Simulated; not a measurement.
# KMgF3: response to strain

The reference is KMgF3 in the cubic perovskite structure (space group Pm-3m, No. 221).

```yaml
crystal:
  lattice:
    - [4.05412, 0.00000, 0.00000]
    - [0.00000, 4.05412, 0.00000]
    - [0.00000, 0.00000, 4.05412]
  atoms:
    - { symbol: K, position: [0.00000, 0.00000, 0.00000] }
    - { symbol: Mg, position: [0.50000, 0.50000, 0.50000] }
    - { symbol: F, position: [0.50000, 0.00000, 0.50000] }
    - { symbol: F, position: [0.00000, 0.50000, 0.50000] }
    - { symbol: F, position: [0.50000, 0.50000, 0.00000] }
```

Cartesian axes are those of the cell as printed.

Strains are applied to the cell and any free atomic positions relax; under biaxial strain the out-of-plane vector relaxes too.

Level of theory: PBE (plane waves to 420 eV, PAW, no spin-orbit coupling).

Notes on the quantities. energy relative to the base: free energy F; pressure: mean of the normal stresses, compression positive.

```json
[
 {"case": "base", "ratio −ε⊥/ε∥": "–", "band gap": "6.96 eV", "energy relative to the base": "0 meV/atom", "pressure": "0.01 GPa"},
 {"case": "biaxial strain −3.00 %, plane normal [001], relaxed out of plane", "ratio −ε⊥/ε∥": "0.71", "band gap": "7.22 eV", "energy relative to the base": "+11 meV/atom", "pressure": "3.19 GPa"},
 {"case": "biaxial strain −2.40 %, plane normal [001], relaxed out of plane", "ratio −ε⊥/ε∥": "0.69", "band gap": "7.17 eV", "energy relative to the base": "+7.1 meV/atom", "pressure": "2.47 GPa"},
 {"case": "biaxial strain −1.80 %, plane normal [001], relaxed out of plane", "ratio −ε⊥/ε∥": "0.68", "band gap": "7.12 eV", "energy relative to the base": "+3.9 meV/atom", "pressure": "1.79 GPa"},
 {"case": "biaxial strain −1.20 %, plane normal [001], relaxed out of plane", "ratio −ε⊥/ε∥": "0.67", "band gap": "7.07 eV", "energy relative to the base": "+1.7 meV/atom", "pressure": "1.16 GPa"},
 {"case": "biaxial strain −0.60 %, plane normal [001], relaxed out of plane", "ratio −ε⊥/ε∥": "–", "band gap": "7.01 eV", "energy relative to the base": "+0.4 meV/atom", "pressure": "0.56 GPa"}
]
```

Whether these cells are dynamically stable was not tested.

The program is an electronic-structure code.
